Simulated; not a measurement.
Take MgSe in the rock salt structure (space group Fm-3m, No. 225; a = 5.5083 Å) as the base. Axes: x, y, z lie along the cube axes.

The change: uniaxial strain ε_yy = +5.98 %, all other strain components held at zero, atoms relaxed at fixed cell.

Level of theory: plane-wave PAW DFT at the PBE level (unnamed code 420 eV), scalar-relativistic without spin-orbit coupling, earlier PAW set.

Problem. Give the band edges at the high-symmetry points of the new zone, measured from its valence-band maximum.

Solution. 
```json
[
 {"point": "Γ", "valence edge (eV)": "0.00", "conduction edge (eV)": "1.89"},
 {"point": "X", "valence edge (eV)": "-1.56", "conduction edge (eV)": "1.46"},
 {"point": "P", "valence edge (eV)": "-2.18", "conduction edge (eV)": "3.69"},
 {"point": "N", "valence edge (eV)": "-0.57", "conduction edge (eV)": "3.53"},
 {"point": "M", "valence edge (eV)": "-1.59", "conduction edge (eV)": "1.70"},
 {"point": "S", "valence edge (eV)": "-1.21", "conduction edge (eV)": "3.19"},
 {"point": "S₀", "valence edge (eV)": "-1.21", "conduction edge (eV)": "3.19"},
 {"point": "R", "valence edge (eV)": "-2.60", "conduction edge (eV)": "4.00"},
 {"point": "G", "valence edge (eV)": "-2.60", "conduction edge (eV)": "4.00"}
]
```

The gap is 1.46 eV, indirect, Γ → X.

Whether these cells are dynamically stable was not tested. k-point labels follow each cell's own Brillouin zone.
